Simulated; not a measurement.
## Ir: response to strain

The reference is Ir in the fcc (Cu type) structure (space group Fm-3m, No. 225; a = 3.872 Å; relaxed with 0.1 eV smearing). Axes: x, y, z lie along the cube axes.

Strains are applied to the cell and any free atomic positions relax; under biaxial strain the out-of-plane vector relaxes too.

All numbers come from an electronic-structure code, PBE, PAW, cutoff 420 eV, no SOC.

| biaxial strain, plane normal [001], relaxed out of plane (%) | out-of-plane strain (%) |
|---|---|
| 0 | 0.00 |
| 0.5 | -0.39 |
| 1 | -0.78 |
| 1.5 | -1.16 |
| 2 | -1.55 |
| 2.5 | ? |
| 3 | -2.31 |

### Question
Fit ε⊥ = −νε + γε² (strains in %) to the rows shown and predict the withheld row.

### Answer
Least squares on the printed values gives ν = 0.78 (the biaxial Poisson response) and γ = 0.004 (largest residual 0.00 %); this predicts -1.93 %, and the run gives -1.93 %, in agreement.

No phonon test of stability was made. The final runs are not spin-polarised.
